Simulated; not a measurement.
The reference is PbO (space group P4/nmm, No. 129; layered, stacked along the Cartesian z axis).

```
PbO
1.0
    4.03423     0.00000     0.00000
    0.00000     4.03423     0.00000
    0.00000     0.00000     4.99370
Pb O
2 2
Direct
  0.50000   0.00000   0.76226
  0.00000   0.50000   0.23774
  0.50000   0.50000   0.00000
  0.00000   0.00000   0.00000
```

Cartesian axes are those of the cell as printed.

Computed with an electronic-structure code, PBE-D3(BJ), PAW, cutoff 420 eV, no spin-orbit coupling.

The change: the cell is stretched by 1.80 % along x with no lateral relaxation, atoms relaxed at fixed cell.

**Question.** Predict the stress tensor and what it implies for the stiffness.

**Answer.** Stress of the strained cell less that of the base (GPa, compression positive):
```
  -1.11    0.00    0.00
   0.00   -1.10    0.00
   0.00    0.00   -0.27
```

Then −Δσ_ii/ε with ε = 0.0180 gives secant stiffness values (nonlinear terms included at this strain): C11 ≈ 61 GPa, C12 ≈ 61 GPa and C13 ≈ 15 GPa.

Stability against distortions was not tested. The program warned that a D3 coordination switch lies within reach, so dispersion energies are less smooth here.
